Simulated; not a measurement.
# CaS, response to strain

Start from CaS in the rock salt structure (space group Fm-3m, No. 225; a = 5.633 Å).

Strains are applied to the cell and any free atomic positions relax.

Level of theory: PBEsol, without spin-orbit coupling.

| isotropic strain (%) | band gap (eV) |
|---|---|
| -3 | 1.89 |
| -2.5 | 1.94 |
| -2 | ? |
| -1.5 | 2.03 |
| 0 | 2.16 |
| 0.5 | 2.20 |
| 1 | 2.23 |
| 1.5 | 2.27 |
| 3 | 2.36 |

### Question
Fit E_g = E₀ + Dε (ε in %) to the rows shown and predict the withheld row.

### Answer
Least squares on the printed values gives E₀ = 2.14 eV, D = 79.8 meV per % of strain (largest residual 0.02 eV); this predicts 1.99 eV, and the run gives 1.99 eV, in agreement.

Whether these cells are dynamically stable was not tested.
